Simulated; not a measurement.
Step 2 of the relaxation of Ti interstitial in polar orthorhombic ZrO2, charge +3: positions (Å) and forces (eV/Å). All values below come from PBE, PAW (plane waves to 420 eV). 2×2×2 shifted k-points, spin-polarised from a moment of 1 μB. The relaxation began from host sites, with small random moves. Other starts of this defect can end lower.

```
97
Lattice="10.6476 0.0000 0.0000 0.0000 10.1959 0.0000 0.0000 0.0000 10.2564" Properties=species:S:1:pos:R:3:forces:R:3 pbc="T T T"
Zr     0.1310     1.2814     1.2843   -0.2289    0.3100   -0.0802
Zr     2.5338     1.3193     3.9084    0.6853   -2.3088    0.8139
Zr     2.9219     3.7337     1.2096    2.8539   -1.3186   -5.7880
Zr     5.2554     3.7463     3.9319    0.5934   -0.7850   -0.0010
O      0.7273     0.3532     3.1367    0.1787    0.0905    0.0616
O      1.2188     2.7256     0.0316    0.1777   -0.0242    0.5640
O      1.4512     2.7140     2.6068   -2.0366   -4.9635   -3.1255
O      1.9280     0.3347     0.5914    0.0141    0.0248   -0.0155
O      3.4374     4.7787     3.1889    3.2046    2.3031   -0.1564
O      3.8771     2.3644     0.0427    0.2355   -0.3424   -0.3040
O      4.0586     2.3728     2.6068   -0.0955    0.6128    0.3651
O      4.6315     4.7335     0.5774   -0.2107    0.2268    0.2830
Zr     0.1604     1.3403     6.4663    0.0153   -0.1640    0.4265
Zr     2.4976     1.3507     9.0078   -0.1426   -0.0615   -0.1209
Zr     2.8771     3.7552     6.4867    0.0679   -0.5654    0.7429
Zr     5.1772     3.7363     9.0170    0.5667   -0.1407   -0.3320
O      0.7164     0.3299     8.2728    0.0362    0.0528   -0.0594
O      1.2613     2.7607     5.1607    0.3129    0.6443   -1.2065
O      1.4655     2.7282     7.7405   -0.0076   -0.0287   -0.2745
O      1.9357     0.3416     5.7094    0.0980    0.0264   -0.1437
O      3.3905     4.7712     8.2729   -0.0115    0.0341    0.0237
O      3.8851     2.3487     5.1951   -0.1990    0.3646   -0.2633
O      4.1274     2.3779     7.7456   -0.0285    0.0394    0.0238
O      4.6088     4.7805     5.6564   -0.2350    0.0253    0.2810
Zr     0.1505     6.4747     1.3230   -0.7756    0.7973   -1.2863
Zr     2.4999     6.6135     3.9631    1.3350    3.7766    0.8771
Zr     2.8339     8.8469     1.3265    0.0991   -0.0306   -0.4504
Zr     5.1674     8.8419     3.8995    0.5010    0.2126   -0.1135
O      0.6944     5.4643     3.2156   -1.3531    1.6463   -0.5448
O      1.2121     7.8213     0.0585   -0.0790   -0.1046   -0.0202
O      1.4415     7.7771     2.5967    0.1443    0.2220    0.4905
O      1.9844     5.4298     0.6419   -0.3174   -0.2150    0.7521
O      3.3824     9.8494     3.1490   -0.0986   -0.0365    0.1474
O      3.8594     7.4607     0.0619    0.1247   -0.0332    0.0254
O      4.1160     7.4541     2.6184   -0.2609   -0.1196    0.3044
O      4.5943     9.8691     0.5798   -0.0867   -0.0322    0.0886
Zr     0.1403     6.4634     6.4765   -0.1618    0.2189    0.4952
Zr     2.5013     6.4635     9.0184    0.0916    0.2824   -0.1291
Zr     2.8282     8.8578     6.4703    0.1666    0.3188    0.5353
Zr     5.1618     8.8485     9.0174    0.0482   -0.1050    0.0396
O      0.7277     5.4242     8.2733    0.0943    0.1258   -0.0550
O      1.2005     7.8233     5.1754    0.2914   -0.1419   -0.0587
O      1.4619     7.8241     7.7464   -0.1107   -0.1228   -0.1893
O      1.9017     5.3913     5.6619    0.3816   -0.1406   -1.0818
O      3.3868     9.8630     8.2715   -0.0845   -0.0110   -0.0850
O      3.8623     7.4754     5.1855   -0.0389    0.1330    0.1323
O      4.1143     7.4640     7.7499   -0.0899    0.0053   -0.1039
O      4.6052     9.8648     5.7098   -0.1504   -0.1625   -0.0669
Zr     5.5015     1.3480     1.3301    0.1877   -0.1716   -0.1225
Zr     7.8165     1.3473     3.8896   -0.0414   -0.4102   -0.1509
Zr     8.1491     3.7433     1.3241    0.1095   -0.1722   -0.2396
Zr    10.3450     3.7358     3.9999   -6.3587   -1.7019    1.9913
O      6.0420     0.3409     3.1455   -0.0798   -0.0648    0.0585
O      6.5339     2.7215     0.0563   -0.0526   -0.0009    0.0305
O      6.7811     2.7330     2.6252   -0.0261    0.0435    0.0047
O      7.2649     0.3370     0.5885    0.0092   -0.0694    0.0456
O      8.7387     4.7788     3.1078   -0.0339    0.2435    0.5042
O      9.2012     2.3768     0.0580    0.0085   -0.0609    0.0396
O      9.4382     2.3534     2.6540    0.3606    0.1002   -0.1140
O      9.9755     4.7663     0.6301   -0.0485   -0.1383   -0.1087
Zr     5.4991     1.3440     6.4666    0.0633   -0.1548    0.1296
Zr     7.8223     1.3494     9.0163   -0.0029    0.0467    0.0872
Zr     8.1494     3.7368     6.4674   -0.6308    0.0840    0.7249
Zr    10.4848     3.7331     9.0188   -0.0374   -0.0083   -0.0116
O      6.0446     0.3247     8.2783    0.0456    0.0957   -0.0706
O      6.5357     2.7259     5.1811    0.2324   -0.0169    0.1519
O      6.7855     2.7202     7.7490   -0.0539    0.0267   -0.0768
O      7.2730     0.3322     5.7111   -0.0180    0.0816   -0.0303
O      8.7083     4.7620     8.2755    0.0650    0.0141    0.0793
O      9.1939     2.3743     5.1906    0.1462    0.0052    0.0933
O      9.4425     2.3655     7.7455    0.0891   -0.0077   -0.0940
O      9.8875     4.7588     5.7351    0.2348    0.1325   -0.2288
Zr     5.5012     6.4696     1.3104    0.2718    0.1832   -0.0471
Zr     7.8120     6.4602     3.9005   -0.0810    0.2427   -0.0121
Zr     8.1391     8.8366     1.3212   -0.2329   -0.0719    0.0775
Zr    10.4673     8.8556     3.8912   -0.4392    0.3049   -0.0845
O      6.0290     5.4275     3.1483    0.0655    0.0244   -0.0838
O      6.5313     7.8257     0.0499    0.0034   -0.0173    0.0280
O      6.7752     7.8199     2.6148   -0.0404   -0.0415    0.0076
O      7.2680     5.4234     0.5899   -0.0536    0.1163   -0.0648
O      8.7097     9.8598     3.1388    0.0619   -0.0281    0.0374
O      9.1967     7.4664     0.0573    0.1103   -0.0590    0.0019
O      9.4470     7.4677     2.6204    0.1073   -0.0950    0.0361
O      9.9230     9.8523     0.5787   -0.1227   -0.2058   -0.1302
Zr     5.4958     6.4572     6.4702    0.3004    0.0335    0.1818
Zr     7.8222     6.4490     9.0167   -0.0228   -0.0445    0.0343
Zr     8.1442     8.8389     6.4667   -0.0682    0.0773   -0.0187
Zr    10.4820     8.8343     9.0212   -0.0296   -0.0884   -0.2632
O      6.0411     5.4257     8.2676    0.0436    0.0058   -0.0243
O      6.5277     7.8275     5.1820   -0.0769   -0.0843   -0.0307
O      6.7838     7.8167     7.7419   -0.0528   -0.0322    0.0088
O      7.2629     5.4327     5.7023    0.0105   -0.1834   -0.0565
O      8.7048     9.8561     8.2783    0.1066   -0.0661    0.0242
O      9.1983     7.4599     5.1811    0.0828    0.0208    0.0043
O      9.4422     7.4659     7.7421    0.0793   -0.0042    0.0400
O      9.9345     9.8685     5.7076    0.0127   -0.0435   -0.0488
Ti     1.8637     4.1618     3.2540    0.2813    1.6246    6.2714
```

The cell's energy here lies 6.45 eV above the relaxed end, reached after 15 steps.
